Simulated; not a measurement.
The reference is ZnGeP2 in the chalcopyrite structure (space group I-42d, No. 122; a = 5.424 Å, c = 10.709 Å).

Structures relaxed with plane-wave PAW DFT at the PBEsol level (unnamed code 420 eV), no spin-orbit coupling.

Base:

Simulated powder pattern, Cu Kα, λ = 1.54184 Å (kinematic, ideal powder, no thermal factors, no anomalous dispersion; the 10 strongest lines at most, above 2 %, up to 2θ = 90°):

| 2θ (°) | I/Imax (%) | hkl |
|---|---|---|
| 28.63 | 100 | (112) |
| 33.03 | 9.7 | (200) |
| 47.41 | 20 | (220) |
| 47.73 | 40 | (204) |
| 56.32 | 28 | (312) |
| 56.90 | 14 | (116) |
| 69.29 | 6.3 | (400) |
| 77.12 | 11 | (316) |
| 88.50 | 13 | (424) |
| 89.22 | 6.5 | (228) |

The change: full substitution P → S; the structure is relaxed again.

Q: Where do the lines fall after the change?

A: 
Simulated powder pattern, Cu Kα, λ = 1.54184 Å (kinematic, ideal powder, no thermal factors, no anomalous dispersion; the 10 strongest lines at most, above 2 %, up to 2θ = 90°):

| 2θ (°) | d (Å) | I/Imax (%) | hkl |
|---|---|---|---|
| 27.36 | 3.260 | 100 | (112) |
| 30.34 | 2.946 | 10 | (200) |
| 43.44 | 2.083 | 22 | (220) |
| 46.40 | 1.957 | 38 | (204) |
| 52.10 | 1.755 | 31 | (312) |
| 57.22 | 1.610 | 12 | (116) |
| 63.12 | 1.473 | 6.5 | (400) |
| 74.49 | 1.274 | 10 | (316) |
| 81.85 | 1.177 | 12 | (424) |
| 86.19 | 1.128 | 6.5 | (512) |

The indices refer to each structure's own conventional cell; one index is shown for lines that coincide.

No phonon test of stability was made. As relaxed here, ZnGeS2 is a hypothetical phase, not in the database extracts checked.
